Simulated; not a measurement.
Al₃BC₃ (P6₃/mmc, No. 194, 14 atoms in the cell; start mp-1214836), treated with dielectric-dependent PBEsol hybrid (plane waves, PAW).

Numerical settings: plane-wave cutoff 460 eV, 6×6×2 k mesh (along the axes of the cell as run), Fermi–Dirac smearing 0.01 eV, exact-exchange fraction 0.147 as found, scalar-relativistic PAW data made under PBE.

Cell (relaxed with PBEsol):

Space group P6₃/mmc (No. 194); a = b = 3.4115 Å, c = 15.7911 Å, α = β = 90.00°, γ = 120.00°

| atom | site | symmetry | x | y | z |
|---|---|---|---|---|---|
| Al | 2b | -6m2 | 0.0000 | 0.0000 | 0.2500 |
| Al | 4f | 3m. | 0.3333 | 0.6667 | 0.1221 |
| B | 2a | -3m. | 0.0000 | 0.0000 | 0.0000 |
| C | 2c | -6m2 | 0.3333 | 0.6667 | 0.2500 |
| C | 4e | 3m. | 0.0000 | 0.0000 | 0.0913 |

Q: Estimate the band gap, smallest direct gap on the k points sampled and Γ–Γ gap that the calculation returns.

A: 
* **band gap**: 2.59 eV (on the SCF k mesh) (indirect)
* **smallest direct gap on the k points sampled**: 3.17 eV
* **Γ–Γ gap**: 4.03 eV

Note: cell and atoms aren't relaxed at this level (pressure -1.5 GPa).

Computed values are for the static lattice.

It cost very roughly 5 core-minutes of CPU time.

A start named mp-… is a Materials Project structure, which need not be a measured phase.
